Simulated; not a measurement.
Start from LiF in the rock salt structure (space group Fm-3m, No. 225; a = 4.0680 Å). Axes: x, y, z lie along the cube axes.

Computed with PBE, scalar-relativistic without spin-orbit coupling.

For the base:

* **Band gap**: 8.83 eV

Modification: tensile biaxial strain of 0.50 % in the plane normal to [001], as in epitaxy on a mismatched substrate; the out-of-plane cell vector and the atoms relax.

### Question
Predict the new in-plane stress.

### Answer
The mean in-plane stress (compression positive) is -0.6 GPa.

### Question
How does this affect the band gap?

### Answer
The band gap falls by 0.06 eV, from 8.83 eV to 8.77 eV.

Stability against distortions was not tested.
